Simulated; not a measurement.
**LaI3: pressure 0.9 GPa**

The parent structure is LaI3 (space group Cmcm, No. 63; a = 4.398 Å, b = 13.843 Å, c = 9.988 Å; a cell from a computed database, its experimental status unchecked; layered, stacked along the Cartesian x axis).

The change: a hydrostatic pressure of 0.9 GPa.

Calculations: Kohn–Sham DFT with the PBE-D3(BJ) functional, run with PAW and 420 eV plane waves, spin-orbit coupling left out. Settings: 8×8×4 k-points, 0.05 eV Fermi–Dirac smearing.

Volume per atom: 36.45 Å³ (base 38.01 Å³)
Density: 5.92 g/cm³ (base 5.68 g/cm³)
Shortest interatomic distance: 317.2 pm (base 318.1 pm)
Enthalpy H = E + PV relative to the base's energy: +0.21 eV/atom
Band gap: 1.61 eV (base 1.75 eV)
Gap character: indirect, Γ → Y (base indirect, Γ → Y)
Smallest direct gap: 1.91 eV (base 2.00 eV)
Mean gap deformation potential ΔEg/Δln V: +3.4 eV
Width of the top valence band: 0.94 eV (base 0.88 eV)
Electron mass: 1.5 mₑ along k, 1.1 mₑ across (at Y) (base 2.2 mₑ along k, 1.3 mₑ across (at Y))
Valence-band top at Γ (three highest levels, from the VBM): 0.00, -0.37, -0.56 eV (base 0.00, -0.43, -0.56 eV)

Spin-orbit coupling, missing from the scalar runs, can matter with I. Load acts through the strain it causes; cell and atoms are relaxed under it. Effective masses come from finite differences of ±0.01 Å⁻¹. Along k means along the line from Γ to the band edge. No phonon test of stability was made.
